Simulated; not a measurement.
The reference is BeTe in the zinc blende structure (space group F-43m, No. 216; a = 5.6044 Å).

It is then changed as follows: full substitution Te → Co; the structure is relaxed again.

Levels (PAW): PBEsol (420 eV, no spin-orbit coupling); r2SCAN (500 eV, no spin-orbit coupling).

The geometry is relaxed with PBEsol.

```
Quantity                           Result
--------------------------  -------------
PBEsol largest site moment        0.86 μB
PBEsol magnetic state       ferromagnetic
PBEsol pressure                   0.0 GPa
```

With r2SCAN at the same geometry, the largest site moment increases by 0.29 μB, from 0.86 μB to 1.15 μB; the magnetic state remains ferromagnetic; the mean pressure goes from zero to 5.9 GPa. The r2SCAN run ended in an electronic state that breaks the cubic symmetry, though the atoms sit on cubic sites: the stress is 6.6, 4.5 and 6.6 GPa along the three cubic axes. The changes in moment and pressure therefore belong to that state, and a cubic r2SCAN state may give other values.

Other magnetic orders, which the real material may have, were not ruled out. Single points use the geometry relaxed with PBEsol. Their cutoffs differ, which shifts pressures a little. Whether these cells are dynamically stable was not tested. As relaxed here, BeCo is a hypothetical phase, not in the database extracts checked.
